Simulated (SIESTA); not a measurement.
## Several settings converged on Li2Al (Cm, 6 atoms in the cell)

```xyz
6
Lattice="2.2992 -4.8477 0.0000 2.2992 4.8477 0.0000 0.0000 0.0000 4.4442" Properties=species:S:1:pos:R:3 pbc="T T T"
Li     2.2992     2.5073     1.1610
Li     2.2992    -2.5073     3.3331
Li     2.2992    -0.8712     1.1110
Li     2.2992     0.8712     3.3331
Al     2.2992    -4.1208     1.1110
Al     2.2992     4.1208     3.3331
```

Base method: GGA PBEsol, numerical atomic orbitals DZP, PseudoDojo PBEsol standard norm-conserving potentials (rewritten from UPF to PSML) (SIESTA).

Base settings: XC.functional = GGA; XC.authors = PBEsol; potentials = PseudoDojo PBEsol standard; PAO.BasisSize = DZP; PAO.EnergyShift = 0.01 Ry; MeshCutoff = 350 Ry; kgrid.MonkhorstPack = 7 7 7; OccupationFunction = MP; OccupationMPOrder = 0; ElectronicTemperature = 1160.45 K.

Core times come from one kind of shared machine, to one figure; runs under 30 s give none.

**The k-point mesh**

The second cell is the first with its lattice scaled by 0.98.

Only quantities that move along the ladder and can be compared are tabulated.

```tsv
kgrid.MonkhorstPack	free energy less the last step's (meV/atom)	energy of the compressed cell less the first (meV/atom)	pressure (GPa)	largest difference of a force vector from the last step's (eV/Å)	core time / last (rough)
2 2 2	78.09	5.97	-0.11	0.237	0.9
3 3 3	15.05	5.30	-0.17	0.349	0.8
4 4 4	2.50	4.12	-0.36	0.145	0.9
5 5 5	9.48	5.23	-0.18	0.069	0.8
7 7 7	-1.48	5.21	-0.18	0.013	0.9
9 9 9	0.00	5.51	-0.14	0.000	1
```

Coarsest kgrid.MonkhorstPack that holds the energy of the compressed cell less the first within 1 meV/atom of the last step, with all finer ones: 5 5 5; the step before is off by 1.4 meV/atom.

Coarsest kgrid.MonkhorstPack that holds the free energy within 5 meV/atom of the last step, with all finer ones: 7 7 7; the step before is off by 9.5 meV/atom.

Coarsest kgrid.MonkhorstPack that holds the pressure within 0.2 GPa of the last step, with all finer ones: 5 5 5; the step before is off by 0.22 GPa.

**The k-point mesh at a smearing width of 0.02 eV**

In this ladder: ElectronicTemperature = 232.09 K.

Only quantities that move along the ladder and can be compared are tabulated.

| kgrid.MonkhorstPack | free energy less the last step's (meV/atom) | pressure (GPa) | largest difference of a force vector from the last step's (eV/Å) |
|---|---|---|---|
| 3 3 3 | 17.15 | -0.20 | 0.341 |
| 4 4 4 | 2.40 | -0.36 | 0.112 |
| 6 6 6 | 2.01 | -0.16 | 0.018 |
| 9 9 8 | 0.15 | -0.14 | 0.014 |
| 13 13 12 | 0.00 | -0.12 | 0.000 |

Coarsest kgrid.MonkhorstPack that holds the forces within 0.02 eV/Å: not settled: the last two steps still differ by 0.014 eV/Å, over half the tolerance, so the ladder does not show it.

Coarsest kgrid.MonkhorstPack that holds the free energy within 5 meV/atom of the last step, with all finer ones run at this width: 4 4 4; the step before is off by 17 meV/atom. The mesh 5 5 5 was not run at this width. At the base width it is off by 9.48 meV/atom, though 4 4 4 is within 5 meV/atom there too, so the agreement at 4 4 4 may be chance and does not show convergence.

Coarsest kgrid.MonkhorstPack that holds the pressure within 0.2 GPa of the last step, with all finer ones: 6 6 6; the step before is off by 0.24 GPa.

**The k-point mesh at a smearing width of 0.3 eV**

In this ladder: ElectronicTemperature = 3481.36 K.

Only quantities that move along the ladder and can be compared are tabulated.

| kgrid.MonkhorstPack | free energy less the last step's (meV/atom) | pressure (GPa) | largest difference of a force vector from the last step's (eV/Å) |
|---|---|---|---|
| 3 3 3 | 9.84 | -0.11 | 0.284 |
| 4 4 4 | 2.92 | -0.32 | 0.109 |
| 6 6 6 | 1.72 | -0.13 | 0.018 |
| 9 9 8 | 0.31 | -0.12 | 0.004 |
| 13 13 12 | 0.00 | -0.11 | 0.000 |

Coarsest kgrid.MonkhorstPack that holds the forces within 0.01 eV/Å of the last step, with all finer ones: 9 9 8; the step before is off by 0.018 eV/Å.

Coarsest kgrid.MonkhorstPack that holds the free energy within 1 meV/atom of the last step, with all finer ones: 9 9 8; the step before is off by 1.7 meV/atom.

Coarsest kgrid.MonkhorstPack that holds the pressure within 0.05 GPa of the last step, with all finer ones: 6 6 6; the step before is off by 0.21 GPa.

On the base run: the starting cell comes from a database of computed structures (which also holds hypothetical and non-ambient phases and stackings), without a prior relaxation at this level. Its lattice was rescaled by up to half a per cent. One atom was moved a little off its site on purpose. Values carry the incompleteness of an atom-centred basis.
